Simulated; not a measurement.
Start from CaO in the rock salt structure (space group Fm-3m, No. 225).

```xyz
2
Lattice="0.0000 2.3836 2.3836 2.3836 0.0000 2.3836 2.3836 2.3836 0.0000" Properties=species:S:1:pos:R:3 pbc="T T T"
Ca     0.0000     0.0000     0.0000
O      2.3836     2.3836     2.3836
```

Cartesian axes are those of the cell as printed.

Computed with PBEsol (plane waves to 420 eV, PAW, no spin-orbit coupling).

Strains are applied to the cell and any free atomic positions relax; under biaxial strain the out-of-plane vector relaxes too.

One change was made to it. Results:

The band gap drops by 0.065 eV to 3.48 eV; the energy rises by 9.3 meV/atom; the pressure (mean of the normal stresses, compression positive) goes from zero to 3.64 GPa.

Problem. Which of these changes matches the shifts?
(A) biaxial strain −2.08 %, plane normal [111], relaxed out of plane
(B) biaxial strain −0.42 %, plane normal [111], relaxed out of plane
(C) biaxial strain +1.67 %, plane normal [111], relaxed out of plane
(D) biaxial strain −2.50 %, plane normal [111], relaxed out of plane

Solution. A, biaxial strain −2.08 %, plane normal [111], relaxed out of plane. For comparison, the energy relative to the base in the other runs: biaxial strain −0.42 %, plane normal [111], relaxed out of plane gives +0.3 meV/atom; biaxial strain −2.50 %, plane normal [111], relaxed out of plane gives +14 meV/atom; biaxial strain +1.67 %, plane normal [111], relaxed out of plane gives +5.6 meV/atom.

No phonon test of stability was made.

The program is a quantum-chemistry and plane-wave code.
